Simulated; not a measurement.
A thermal frame of MoSi2 (C11b type), cell Si36Mo18, begun in the crystal structure, held near 10 GPa [in the run: it stayed crystalline; mean temperature 290 K (target 300 K); density 6.44 g/cm³, volume -3 % from the start crystal's], from MD with PBE at 300 K. Calculation: PBE (plane waves, PAW).

| Property | Result |
|---|---|
| plane-wave cutoff | 420 eV |
| k-points | 2x2x2 mesh shifted by half a step |
| Fermi-Dirac width | 0.086 eV |
| spin | not polarised; no spin-orbit coupling |

A check of the k-sampling: on the last frame of the same run a denser mesh moved the PBE forces by 0.055 eV/Å rms, the static pressure by 0.14 GPa and the free energy by 3 meV/atom.

```xyz
54
Lattice="9.5220 0.0000 0.0000 0.0000 9.5293 0.0000 0.0000 0.0000 7.7807" Properties=species:S:1:pos:R:3 pbc="T T T"
Si     1.5406     1.4762     1.4064
Si    -0.0634    -0.0020     2.7413
Si    -0.0386    -0.1251     5.3245
Si     1.5110     1.5517     6.6505
Mo     0.0428    -0.1321     0.1030
Mo     1.5194     1.5746     4.0153
Si     1.6137     4.7231     1.4906
Si    -0.0245     3.1481     2.7431
Si    -0.0186     3.0498     5.3269
Si     1.6677     4.6184     6.7274
Mo     0.0145     3.0567     0.1163
Mo     1.5457     4.7028     4.0687
Si     1.5633     7.7939     1.3486
Si     0.0366     6.2625     2.8041
Si     0.0682     6.2718     5.2980
Si     1.5625     7.8782     6.6644
Mo     0.0128     6.1867     0.1646
Mo     1.6157     7.8876     4.0682
Si     4.7955     1.5459     1.3896
Si     3.1774    -0.0354     2.7082
Si     3.2593    -0.1387     5.2949
Si     4.7092     1.5951     6.6010
Mo     3.1629    -0.0873     0.0926
Mo     4.7961     1.4358     4.0078
Si     4.7971     4.7444     1.3977
Si     3.1460     3.1088     2.7349
Si     3.1355     3.0833     5.3219
Si     4.7963     4.6710     6.5819
Mo     3.1722     3.1177     0.0956
Mo     4.7377     4.6245     4.0253
Si     4.7869     7.8511     1.4046
Si     3.2323     6.1723     2.7175
Si     3.1107     6.1887     5.3916
Si     4.7792     7.8397     6.6235
Mo     3.1447     6.2503     0.1653
Mo     4.7482     7.8152     4.0155
Si     7.8885     1.5677     1.4817
Si     6.3692    -0.2236     2.7165
Si     6.3511    -0.0947     5.3199
Si     7.9246     1.4652     6.7029
Mo     6.4166    -0.0447     0.1527
Mo     7.9055     1.4764     4.0536
Si     7.9933     4.6672     1.3743
Si     6.3909     3.0962     2.7556
Si     6.3185     3.0325     5.2411
Si     7.8616     4.6178     6.5269
Mo     6.3244     3.0576     0.1306
Mo     7.9444     4.6382     4.0460
Si     7.9758     7.9157     1.4165
Si     6.3804     6.1988     2.6979
Si     6.2936     6.2554     5.2974
Si     7.9046     7.9206     6.5915
Mo     6.3618     6.2680     0.0732
Mo     7.9458     7.8767     3.9839
```

Question: Give the forces on all atoms (eV/Å), the static pressure (no kinetic part).

Answer: 
```json
[
 {"atom": "Si1", "Fx Fy Fz": "0.425 0.200 0.188"},
 {"atom": "Si2", "Fx Fy Fz": "0.883 -0.739 0.048"},
 {"atom": "Si3", "Fx Fy Fz": "0.731 0.366 -0.386"},
 {"atom": "Si4", "Fx Fy Fz": "0.914 -0.837 -0.618"},
 {"atom": "Mo5", "Fx Fy Fz": "-1.107 0.732 0.761"},
 {"atom": "Mo6", "Fx Fy Fz": "1.200 -1.131 -0.112"},
 {"atom": "Si7", "Fx Fy Fz": "-0.519 -0.500 -0.550"},
 {"atom": "Si8", "Fx Fy Fz": "0.428 -0.611 0.048"},
 {"atom": "Si9", "Fx Fy Fz": "-0.102 0.355 -0.007"},
 {"atom": "Si10", "Fx Fy Fz": "-1.451 0.566 -0.981"},
 {"atom": "Mo11", "Fx Fy Fz": "-0.901 0.460 0.814"},
 {"atom": "Mo12", "Fx Fy Fz": "1.141 -0.633 -0.460"},
 {"atom": "Si13", "Fx Fy Fz": "0.250 0.540 1.384"},
 {"atom": "Si14", "Fx Fy Fz": "-0.334 0.377 -0.697"},
 {"atom": "Si15", "Fx Fy Fz": "-0.625 -0.023 0.777"},
 {"atom": "Si16", "Fx Fy Fz": "0.356 -0.217 -0.848"},
 {"atom": "Mo17", "Fx Fy Fz": "-0.604 1.109 -0.669"},
 {"atom": "Mo18", "Fx Fy Fz": "-0.297 -0.399 -0.852"},
 {"atom": "Si19", "Fx Fy Fz": "-0.370 -0.583 0.352"},
 {"atom": "Si20", "Fx Fy Fz": "-0.338 -0.514 0.130"},
 {"atom": "Si21", "Fx Fy Fz": "-0.870 0.423 0.137"},
 {"atom": "Si22", "Fx Fy Fz": "0.256 -1.064 0.138"},
 {"atom": "Mo23", "Fx Fy Fz": "0.766 0.390 0.697"},
 {"atom": "Mo24", "Fx Fy Fz": "-0.992 0.866 -0.125"},
 {"atom": "Si25", "Fx Fy Fz": "-0.129 -0.967 -0.222"},
 {"atom": "Si26", "Fx Fy Fz": "0.093 -0.516 0.083"},
 {"atom": "Si27", "Fx Fy Fz": "0.076 -0.252 -0.547"},
 {"atom": "Si28", "Fx Fy Fz": "-0.274 -0.148 0.620"},
 {"atom": "Mo29", "Fx Fy Fz": "0.452 -0.659 1.222"},
 {"atom": "Mo30", "Fx Fy Fz": "0.405 0.634 -0.252"},
 {"atom": "Si31", "Fx Fy Fz": "-0.496 0.169 -0.176"},
 {"atom": "Si32", "Fx Fy Fz": "-0.589 1.205 0.804"},
 {"atom": "Si33", "Fx Fy Fz": "0.260 0.908 -0.974"},
 {"atom": "Si34", "Fx Fy Fz": "-0.254 0.204 0.212"},
 {"atom": "Mo35", "Fx Fy Fz": "1.252 0.111 -0.395"},
 {"atom": "Mo36", "Fx Fy Fz": "0.522 -0.308 -0.177"},
 {"atom": "Si37", "Fx Fy Fz": "0.312 -0.508 -0.542"},
 {"atom": "Si38", "Fx Fy Fz": "-0.476 1.224 0.278"},
 {"atom": "Si39", "Fx Fy Fz": "-0.258 0.187 -0.234"},
 {"atom": "Si40", "Fx Fy Fz": "0.298 0.447 -0.839"},
 {"atom": "Mo41", "Fx Fy Fz": "-1.403 -1.178 -0.240"},
 {"atom": "Mo42", "Fx Fy Fz": "0.465 0.322 -0.350"},
 {"atom": "Si43", "Fx Fy Fz": "-0.448 0.075 0.079"},
 {"atom": "Si44", "Fx Fy Fz": "-0.584 -0.086 -0.263"},
 {"atom": "Si45", "Fx Fy Fz": "0.233 0.006 0.749"},
 {"atom": "Si46", "Fx Fy Fz": "0.767 0.435 1.194"},
 {"atom": "Mo47", "Fx Fy Fz": "0.501 1.240 -0.049"},
 {"atom": "Mo48", "Fx Fy Fz": "-0.687 0.771 -0.704"},
 {"atom": "Si49", "Fx Fy Fz": "0.190 -0.900 -0.362"},
 {"atom": "Si50", "Fx Fy Fz": "0.149 0.469 0.542"},
 {"atom": "Si51", "Fx Fy Fz": "0.590 0.212 -0.455"},
 {"atom": "Si52", "Fx Fy Fz": "0.381 -1.012 0.407"},
 {"atom": "Mo53", "Fx Fy Fz": "-0.025 -0.137 0.714"},
 {"atom": "Mo54", "Fx Fy Fz": "-0.160 -1.077 0.705"}
]
```
* **static pressure (no kinetic part)**: 9.62 GPa
